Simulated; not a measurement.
# KTaO3: response to strain

Base system: KTaO₃ in the cubic perovskite structure (space group Pm-3m, No. 221; a = 4.0244 Å). Axes: x, y, z lie along the cube axes.

Strains are applied to the cell and any free atomic positions relax; under biaxial strain the out-of-plane vector relaxes too.

All numbers come from PBE, PAW, 420 eV (spin-orbit coupling left out).

| biaxial strain, plane normal [111], relaxed out of plane (%) | out-of-plane strain (%) |
|---|---|
| -2.5 | 2.03 |
| -2 | 1.61 |
| -1.5 | 1.19 |
| -1 | ? |
| -0.5 | 0.39 |
| 0 | 0.00 |

**Question.** Fit ε⊥ = −νε + γε² (strains in %) to the rows shown and predict the withheld row.

**Answer.** Least squares on the printed values gives ν = 0.77 (the biaxial Poisson response) and γ = 0.017 (largest residual 0.00 %); this predicts 0.79 %, and the run gives 0.79 %, in agreement.

Whether these cells are dynamically stable was not tested.
